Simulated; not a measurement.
Data:

```xyz
4
Lattice="1.9597 -5.5193 0.0000 1.9597 5.5193 0.0000 0.0000 0.0000 4.3568" Properties=species:S:1:pos:R:3 pbc="T T T"
Ge     1.9597     1.4240     0.4758
Se     1.9597    -3.9503     2.2053
Se     1.9597     3.9503     0.0269
Ge     1.9597    -1.4240     2.6542
```

No spin polarisation.

Method: PBE-D3(BJ), PAW, cutoff 420 eV, spin-orbit coupling left out. Settings: 9×9×8 k-points, 0.05 eV Fermi–Dirac smearing.

Question: Predict the gap character (in this cell's own zone, which can be folded).

Answer: Indirect, T–Y (33 % along) → Y–C_0 (11 % along, near Y).

Question: What is the computed band gap?

Answer: 0.79 eV.

Whether these cells are dynamically stable was not tested. The cell was made from GeSe in the GeS type structure (space group Pnma, No. 62; layered, stacked along x in its own cell, and along y in the cell above) by this change: the layers are restacked (one layer a cell, next layer shifted by [1/2, 0], start Cmc2_1; a/√3 is a third of the long diagonal of a hexagonal layer's cell, and shifts in brackets are in units of the in-plane vectors) and relaxed. The program warned that a D3 coordination switch lies within reach, so dispersion energies are less smooth here.
